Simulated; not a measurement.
Starting geometry of a relaxation of a model of amorphous Hf7Si7O28H4 on silicon (001), as a machine-learned potential (CHGNet) left it. It is a model cell: composition and starting density were chosen by hand.

```yaml
crystal:
  lattice:
    - [7.73575, 0.00000, 0.00000]
    - [0.00000, 7.73575, 0.00000]
    - [0.00000, 0.00000, 23.29515]
  atoms:
    - { symbol: Si, position: [0.19764, 0.97844, 0.02578] }
    - { symbol: Si, position: [0.21046, 0.54551, 0.02089] }
    - { symbol: Si, position: [0.69170, 0.08857, 0.00733] }
    - { symbol: Si, position: [0.70140, 0.43468, 0.01819] }
    - { symbol: Si, position: [0.93633, 0.01179, 0.07324] }
    - { symbol: Si, position: [0.95546, 0.50645, 0.07214] }
    - { symbol: Si, position: [0.46436, 0.01932, 0.07180] }
    - { symbol: Si, position: [0.46189, 0.51051, 0.07498] }
    - { symbol: Si, position: [0.96539, 0.26003, 0.13147] }
    - { symbol: Si, position: [0.95786, 0.75866, 0.12946] }
    - { symbol: Si, position: [0.46489, 0.26171, 0.13283] }
    - { symbol: Si, position: [0.47244, 0.76627, 0.13037] }
    - { symbol: Si, position: [0.21487, 0.26348, 0.18945] }
    - { symbol: Si, position: [0.21624, 0.76396, 0.18752] }
    - { symbol: Si, position: [0.71897, 0.26270, 0.19055] }
    - { symbol: Si, position: [0.71884, 0.76273, 0.19045] }
    - { symbol: Si, position: [0.21883, 0.01407, 0.24677] }
    - { symbol: Si, position: [0.21970, 0.51471, 0.24666] }
    - { symbol: Si, position: [0.72464, 0.01381, 0.24884] }
    - { symbol: Si, position: [0.72256, 0.51284, 0.24856] }
    - { symbol: Si, position: [0.97691, 0.01604, 0.30809] }
    - { symbol: Si, position: [0.97510, 0.51502, 0.30709] }
    - { symbol: Si, position: [0.46978, 0.01953, 0.30399] }
    - { symbol: Si, position: [0.47023, 0.51474, 0.30455] }
    - { symbol: Si, position: [0.97905, 0.27009, 0.36812] }
    - { symbol: Si, position: [0.98697, 0.76382, 0.36554] }
    - { symbol: Si, position: [0.47051, 0.26517, 0.36371] }
    - { symbol: Si, position: [0.46870, 0.77032, 0.35990] }
    - { symbol: Si, position: [0.23555, 0.29894, 0.42791] }
    - { symbol: Si, position: [0.23740, 0.77321, 0.42537] }
    - { symbol: Si, position: [0.72073, 0.26112, 0.42246] }
    - { symbol: Si, position: [0.72247, 0.76339, 0.41466] }
    - { symbol: Si, position: [0.26381, 0.09625, 0.50101] }
    - { symbol: Si, position: [0.34598, 0.54471, 0.48156] }
    - { symbol: Si, position: [0.73310, 0.00107, 0.47432] }
    - { symbol: Si, position: [0.65700, 0.52184, 0.46792] }
    - { symbol: Hf, position: [0.51765, 0.75244, 0.98945] }
    - { symbol: Hf, position: [0.90856, 0.06379, 0.79591] }
    - { symbol: Hf, position: [0.53176, 0.92876, 0.85951] }
    - { symbol: Hf, position: [0.58422, 0.33966, 0.76448] }
    - { symbol: Hf, position: [0.21477, 0.72035, 0.73360] }
    - { symbol: Hf, position: [0.30574, 0.56055, 0.85448] }
    - { symbol: Hf, position: [0.97792, 0.00151, 0.61287] }
    - { symbol: Si, position: [0.24617, 0.12749, 0.70793] }
    - { symbol: Si, position: [0.43059, 0.65722, 0.60654] }
    - { symbol: Si, position: [0.96596, 0.36106, 0.68527] }
    - { symbol: Si, position: [0.80793, 0.58413, 0.59156] }
    - { symbol: Si, position: [0.87423, 0.68744, 0.79670] }
    - { symbol: Si, position: [0.58320, 0.01811, 0.55979] }
    - { symbol: Si, position: [0.17309, 0.17060, 0.90384] }
    - { symbol: O, position: [0.83414, 0.24828, 0.72585] }
    - { symbol: O, position: [0.65418, 0.12870, 0.81059] }
    - { symbol: O, position: [0.46163, 0.70231, 0.90428] }
    - { symbol: O, position: [0.43948, 0.20233, 0.70911] }
    - { symbol: O, position: [0.18959, 0.38065, 0.89816] }
    - { symbol: O, position: [0.78511, 0.83099, 0.83897] }
    - { symbol: O, position: [0.99559, 0.10507, 0.87270] }
    - { symbol: O, position: [0.09600, 0.06964, 0.54550] }
    - { symbol: O, position: [0.32430, 0.62417, 0.66605] }
    - { symbol: O, position: [0.91673, 0.75849, 0.60698] }
    - { symbol: O, position: [0.06684, 0.61279, 0.81460] }
    - { symbol: O, position: [0.95276, 0.83134, 0.74782] }
    - { symbol: O, position: [0.63698, 0.96510, 0.94573] }
    - { symbol: O, position: [0.61904, 0.57402, 0.62203] }
    - { symbol: O, position: [0.18000, 0.11151, 0.97037] }
    - { symbol: O, position: [0.37712, 0.79192, 0.79816] }
    - { symbol: O, position: [0.42481, 0.15903, 0.54681] }
    - { symbol: O, position: [0.47226, 0.85780, 0.58994] }
    - { symbol: O, position: [0.14334, 0.14782, 0.76807] }
    - { symbol: O, position: [0.23114, 0.76894, 0.99700] }
    - { symbol: O, position: [0.73277, 0.08091, 0.60735] }
    - { symbol: O, position: [0.73719, 0.54967, 0.77250] }
    - { symbol: O, position: [0.90279, 0.42200, 0.62312] }
    - { symbol: O, position: [0.34357, 0.08437, 0.87422] }
    - { symbol: O, position: [0.32697, 0.56164, 0.55458] }
    - { symbol: O, position: [0.20911, 0.93433, 0.68109] }
    - { symbol: O, position: [0.79627, 0.54388, 0.52404] }
    - { symbol: O, position: [0.11578, 0.22498, 0.65985] }
    - { symbol: H, position: [0.48680, 0.40123, 0.83724] }
    - { symbol: H, position: [0.05597, 0.50449, 0.71652] }
    - { symbol: H, position: [0.36491, 0.48137, 0.77622] }
    - { symbol: H, position: [0.69538, 0.55189, 0.96564] }
```

These are PBE, scalar-relativistic without spin-orbit coupling (plane waves to 420 eV, PAW) values and carry that method's errors. Sampling: a 2×2×1 Γ-centred mesh; Fermi-Dirac width 0.05 eV; no spin polarisation. The cell may change along c alone.

Neighbours within Si-Si 2.60 Å, Si-Hf 2.89 Å, Si-O 2.00 Å, Si-H 1.70 Å, Hf-Hf 3.34 Å, Hf-O 2.56 Å, Hf-H 2.27 Å, O-O 1.58 Å, O-H 1.16 Å, H-H 0.90 Å count as bonded. Two cations that share two anions don't count as bonded, nor two that share one unless they lie closer than Si-Si 2.38 Å, Si-Hf 2.81 Å, Hf-Hf 3.25 Å.

Question: What does the relaxation do?

Answer: The energy falls by 39 meV/atom in 21 steps, and the largest force component goes from 1.29 to 0.020 eV/Å. The calculation finished and met its thresholds. The volume changes by +1.1 %, to 1409.1 Å³ (the energy change holds a step of up to some meV/atom where a fresh plane-wave basis is taken at the new cell). Stress components of up to 1.3 GPa stay. Mean coordination at one set of cut-offs (metal atoms count anions alone where O, N, F or Cl are present; crystal and film together): Si 3.91 to 3.98, Hf 4.71 to 4.43, O 2.39 to 2.32, H 2.00 to 2.00. A later run seeded with moments lost them.

Question: How do the atoms move (Å, apart from the cell's own change and a common shift)?

Answer: 
```
atom     dx     dy     dz
----  -----  -----  -----
Hf43  -0.77  -0.21  -0.98
O76    0.92   0.11   0.38
O71   -0.60  -0.06  -0.25
O68   -0.55  -0.15  -0.24
Si49  -0.54  -0.17  -0.22
O77   -0.28  -0.51   0.08
O67   -0.38  -0.13  -0.41
Si33  -0.31  -0.12  -0.42
O58   -0.29   0.08  -0.44
H79    0.43   0.12   0.15
O60   -0.25  -0.22  -0.34
O54    0.14   0.44   0.10
O55    0.40  -0.10  -0.13
O74    0.18  -0.22   0.27
Si35  -0.26  -0.29  -0.01
O66    0.35   0.01   0.13
Si45  -0.33  -0.14  -0.11
Hf41   0.34   0.14   0.04
Si47  -0.25  -0.26   0.00
O62    0.35   0.05  -0.04
O75   -0.23  -0.24  -0.11
O59   -0.33  -0.02  -0.11
Si4   -0.01   0.03   0.34
O63    0.15  -0.19   0.22
Si48   0.31   0.04  -0.09
Hf40   0.30   0.02   0.10
O73   -0.23  -0.14   0.17
Si44   0.26   0.15   0.08
O70    0.07   0.26   0.14
Hf39   0.27  -0.05   0.12
O56    0.29   0.00  -0.08
O61    0.29   0.03  -0.04
O64   -0.28  -0.01  -0.08
H81    0.16   0.19  -0.14
Si36  -0.10  -0.26  -0.01
H82   -0.13  -0.17   0.18
O72    0.26   0.06  -0.05
O52    0.21   0.04   0.17
O65    0.03   0.24   0.12
Hf42   0.27   0.00  -0.04
Si31  -0.13  -0.23  -0.06
Hf38   0.26   0.02   0.05
Si8   -0.14   0.11   0.19
O69    0.24   0.05   0.08
Si30   0.04   0.21   0.15
Si2   -0.03   0.16  -0.20
Si1    0.00   0.22   0.10
Si32  -0.01  -0.24  -0.02
Si29  -0.13   0.08  -0.18
Si50   0.22  -0.02   0.08
O57    0.21   0.04   0.07
O78    0.18  -0.05   0.09
O51    0.15  -0.08   0.11
O53    0.18  -0.05   0.08
Si12  -0.05   0.14   0.12
Si46   0.12  -0.13   0.00
Si6    0.07   0.15   0.05
Si11   0.00   0.10   0.14
Si7    0.01   0.12   0.11
Si20  -0.06   0.14   0.05
Si15   0.04   0.14   0.04
Si25  -0.14   0.06  -0.04
Si10  -0.06   0.12   0.06
Si16  -0.04   0.12   0.07
Hf37  -0.05  -0.07   0.11
Si19  -0.01   0.12   0.04
Si27  -0.09   0.00  -0.08
Si34  -0.09  -0.04  -0.05
Si5   -0.06   0.09   0.02
Si3    0.04   0.05   0.08
Si22  -0.05   0.09   0.00
Si9    0.01   0.10  -0.01
Si14  -0.08   0.05   0.02
Si24  -0.09   0.05   0.00
Si26   0.02   0.04   0.09
H80   -0.04  -0.08   0.01
Si21  -0.04   0.04   0.07
Si17  -0.07   0.00   0.04
Si18  -0.07   0.02  -0.01
Si13  -0.05  -0.01   0.05
Si23  -0.05   0.00  -0.03
Si28  -0.02   0.02   0.03
```
